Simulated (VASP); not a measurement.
**ZrN: energy against the displacement of an atom**

ZrN (rock salt, Fm-3m, 11.608 Å³/atom and stress up to 0.01 GPa in the relaxed cell, cube axes along x, y and z) under a displacement u of the N atom at (2.264, 2.264, 2.264) Å, one of the 2 atoms in the cell, and of all its periodic images, along (1, 1, 1). LDA in VASP (plane waves, PAW), 600 eV, 16×16×16 Γ-centred mesh, Methfessel-Paxton smearing 0.10 eV; the cell and the other atoms are held.

Here q stands for square of the displacement and y for E less E0.

| square of the displacement (Å²) | E less E0 (meV/cell) |
|---|---|
| 0.0000 | 0.0 |
| 0.0004 | 2.2 |
| 0.0016 | 9.1 |
| 0.0049 | 28.4 |
| 0.0324 | ? |

Task: Using a straight line, estimate the missing y at q = 0.0324 from the other rows, showing the fit.

Result: Means: q 0.0017250, y 9.93. About the means, the sum of products is 0.086117 and the sum of squares of q is 1.4827e-5; the slope is their ratio. Least squares gives y = -0.09 + 5808·q. Residuals (row less fit): 0.09, -0.03, -0.10, 0.03; standard error 0.10 (degrees of freedom: 2). By inversion symmetry the energy is the same for u and −u. Twice the slope is the force constant of this zone-centre displacement, 11.62 ± 0.05 eV/Å². At the withheld row, y = -0.09 + 5808 × 0.0324 = 188.09 meV/cell. The calculation gives 186.4 meV/cell, 1.69 meV/cell below the prediction (0.9 % of the range of y in the table). The row lies outside the fitted rows, so this is an extrapolation. From the scatter of the fitted rows alone, a prediction at this place has a standard error of 0.82 meV/cell, so the miss is 2.1 times that.

A polynomial of degree 2 through the 6 other runs of the series gives 186.2 there, so most of the miss is curvature that the fit leaves out. In a metal these values are sensitive to mesh and smearing; energies are taken to zero smearing, stresses follow the free energy. The runs aren't spin-polarised. For ZrN: the electron count is odd and the run is not spin-polarised, which forces a metal. Rows are the converged runs of the series near zero and its far end, less any whose ions stayed unrelaxed beside relaxed ones; series whose fitted rows scatter by over a few per cent of the range, as at a crossing or softening among them, aren't shown in this form. Most that stay on the fit to the last digits aren't either.
